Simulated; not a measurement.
Data:

```yaml
crystal:
  lattice:
    - [4.11805, 0.00000, 0.00000]
    - [0.00000, 4.11805, 0.00000]
    - [0.00000, 0.00000, 2.65204]
  atoms:
    - { symbol: Si, position: [0.00000, 0.00000, 0.00000] }
    - { symbol: Si, position: [0.50000, 0.50000, 0.50000] }
    - { symbol: O, position: [0.30437, 0.30437, 0.00000] }
    - { symbol: O, position: [0.19563, 0.80437, 0.50000] }
    - { symbol: O, position: [0.69563, 0.69563, 0.00000] }
    - { symbol: O, position: [0.80437, 0.19563, 0.50000] }
```

These are PBEsol, rigid bands (plane waves, PAW, scalar-relativistic) values and carry that method's errors. Condition of this run: hydrostatic pressure 15 GPa (the target of the relaxation). Cell: cell and atoms relaxed with PBEsol, then loaded as said.

Q: Predict the hole conductivity mass (n e² τ/σ) at 300 K, by direction if it differs.

A: 1.09 (x), 1.09 (y), 1.64 (z) mₑ.

Q: What conductivity effective mass do dilute electrons have at 300 K?

A: 0.54 (x), 0.54 (y), 0.41 (z) mₑ.

Q: And the band gap?

A: 6.10 eV at this level; semilocal functionals usually fall short of the measured gap.

Rigid bands, one relaxation time for all states, no polarons. Spin-orbit coupling is left out; where it splits the top of the valence band it changes the hole mass and lowers the gap by about a third of the splitting.

SiO2 under load (space group P4_2/mnm) is not the form stable at room temperature and pressure; it is a metastable, high-pressure, high- or low-temperature or hypothetical form.
